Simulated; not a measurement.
Calculation: PBE (plane waves to 420 eV, PAW).

Host crystal: rock-salt TiN, a metal or without a clear band gap (PBE).

Planar average of the electrostatic potential across the slab, in eV from the Fermi level, for C on the 1x1 (111) surface of rock-salt TiN (cut with top plane Ti), one in a 2x1 cell, started at the site 'bridge Ti-Ti (span 3.0 Å)':

(z (Å), V (eV)): (5.30, 4.63); (5.59, 4.63); (5.89, 4.62); (6.18, 4.61); (6.48, 4.59); (6.77, 4.54); (7.07, 4.46); (7.36, 4.29); (7.66, 3.98); (7.95, 3.41); (8.24, 2.39); (8.54, 0.61); (8.83, -2.85); (9.13, -7.90); (9.42, -11.49); (9.72, -12.44); (10.01, -11.05); (10.31, -10.14); (10.60, -10.50); (10.89, -10.19); (11.19, -8.74); (11.48, -9.73); (11.78, -12.37); (12.07, -12.93); (12.37, -10.91); (12.66, -8.09); (12.96, -8.42); (13.25, -9.76); (13.54, -8.61); (13.84, -8.44); (14.13, -11.21); (14.43, -13.12); (14.72, -12.40); (15.02, -9.78); (15.31, -8.99); (15.61, -9.88); (15.90, -8.95); (16.19, -7.59); (16.49, -9.38); (16.78, -11.81); (17.08, -12.03); (17.37, -10.04); (17.67, -7.32); (17.96, -4.60); (18.26, -1.29); (18.55, 2.39); (18.84, 4.34); (19.14, 5.12); (19.43, 5.44); (19.73, 5.57); (20.02, 5.63); (20.32, 5.65); (20.61, 5.66); (20.91, 5.67); (21.20, 5.67); (21.49, 5.67); (21.79, 5.67); (22.08, 5.67); (22.38, 5.67)

Set-up: 15 atoms, 7.2 Å thick at the start under the adsorbate (thin: gaps and levels are the slab's own); mesh 5x10x1; 0.1 eV smearing; dipole correction on; 6 atoms held, the rest relaxed; start symmetry kept, larger cells not searched; no spin, no spin-orbit, no U, no dispersion correction. At the end it is bonded to 3 Ti. In PBE it is, or lies within 0.03 eV of, the lowest of the starts that converged.

Q: The surface cell has an area of 15.62 Å². What dipole along the normal does the step between the two vacuum levels imply?

A: the top vacuum level lies 1.04 eV above the bottom one; p = −ε₀ A ΔV (ε₀ = 0.005526 e/(V·Å)) gives -0.09 e·Å a cell.
